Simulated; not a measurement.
BaS2 (C2/c, No. 15, 6 atoms in the cell; start mp-684) was calculated with PBEsol (PAW).

Run with plane-wave cutoff 500 eV, 10×10×6 k mesh (along the axes of the cell as run), Fermi–Dirac smearing 0.05 eV, scalar-relativistic PAW data made under PBE.

Cell (relaxed at this level):

BaS₂ is modelled in the monoclinic space group C2/c (No. 15), Pearson symbol mS12. Cell: a = 9.090 Å, b = 4.699 Å, c = 8.970 Å, α = 90.00°, β = 117.79°, γ = 90.00°. Ba on 4e is surrounded by 8 S at 3.106–3.215 Å. S on 8f has 1 S at 2.121 Å and 4 Ba at 3.106–3.215 Å. (Neighbours: up to the widest gap in distance over summed covalent radii, below 1.35, at either atom; cation-cation and far metal-metal contacts left out.)
(The calculation used a cell of 6 atoms; values per cell refer to that cell.)

### Question
Estimate the band gap that the calculation returns.

### Answer

- band gap = 1.41 eV (on the SCF k mesh)

Note: the relaxation could not lower the start's symmetry, so the cell can be a saddle point above a distorted one.

Spin–orbit coupling is not included.

The computed numbers hold no vibrational or temperature effects.

It cost very roughly 8 core-minutes of CPU time.

A start named mp-… is a Materials Project structure, which need not be a measured phase.

The program is a first-principles code.
